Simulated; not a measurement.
Consider a 24-atom cell of (Hf,Sn)O2 built from the polar orthorhombic (Pca2_1) structure, which pre-relaxation with a learned potential had already turned into one with six-coordinate cations (seven in Pca2_1) before the start below, site fractions Hf 0.500, Sn 0.500, short-range order -0.50 among the nearest mixed sites of the first mixed sublattice (0 is random, a negative value favours unlike neighbours), space group Pc at the end. Its start:

```yaml
crystal:
  lattice:
    - [5.74060, 0.00000, -0.04512]
    - [0.00000, 9.82355, 0.00000]
    - [-0.03515, 0.00000, 5.27209]
  atoms:
    - { symbol: Hf, position: [0.56855, 0.37350, 0.29201] }
    - { symbol: Hf, position: [0.56861, 0.87343, 0.29203] }
    - { symbol: Sn, position: [0.91938, 0.37590, 0.79521] }
    - { symbol: Sn, position: [0.91938, 0.87583, 0.79529] }
    - { symbol: Sn, position: [0.41938, 0.12410, 0.79522] }
    - { symbol: Sn, position: [0.41938, 0.62417, 0.79529] }
    - { symbol: Hf, position: [0.06855, 0.12650, 0.29201] }
    - { symbol: Hf, position: [0.06861, 0.62657, 0.29203] }
    - { symbol: O, position: [0.85755, 0.48629, 0.12387] }
    - { symbol: O, position: [0.85759, 0.98634, 0.12395] }
    - { symbol: O, position: [0.64210, 0.48787, 0.62043] }
    - { symbol: O, position: [0.64202, 0.98792, 0.62044] }
    - { symbol: O, position: [0.14210, 0.01213, 0.62043] }
    - { symbol: O, position: [0.14203, 0.51208, 0.62043] }
    - { symbol: O, position: [0.35754, 0.01371, 0.12388] }
    - { symbol: O, position: [0.35759, 0.51366, 0.12394] }
    - { symbol: O, position: [0.36081, 0.23565, 0.46559] }
    - { symbol: O, position: [0.36082, 0.73564, 0.46556] }
    - { symbol: O, position: [0.15160, 0.24321, 0.97083] }
    - { symbol: O, position: [0.15158, 0.74321, 0.97079] }
    - { symbol: O, position: [0.65160, 0.25679, 0.97082] }
    - { symbol: O, position: [0.65158, 0.75679, 0.97080] }
    - { symbol: O, position: [0.86081, 0.26435, 0.46559] }
    - { symbol: O, position: [0.86082, 0.76436, 0.46556] }
```

These are PBE (plane waves to 420 eV, PAW) values and carry that method's errors. Scalar-relativistic, without spin–orbit coupling. Its k-point mesh 4×2×4, Fermi–Dirac width 0.01 eV.

Task: Predict the alloy's volume, bond lengths and gap.

Result: volume per atom: 12.45 Å³
Hf–O bonds (within 1.22 times the sum of covalent radii): 2.113 Å on average, from 2.032 to 2.201 (24)
O–Sn bonds (within 1.22 times the sum of covalent radii): 2.100 Å on average, from 2.073 to 2.156 (24)
check of the structure type: not passed: over a tenth of the atoms count other neighbours than the ideal type within 1.2 times their shortest bond (scaled by covalent radii), so no mixing enthalpy is given
PBE gap over the mesh and listed points off it: 2.78 eV
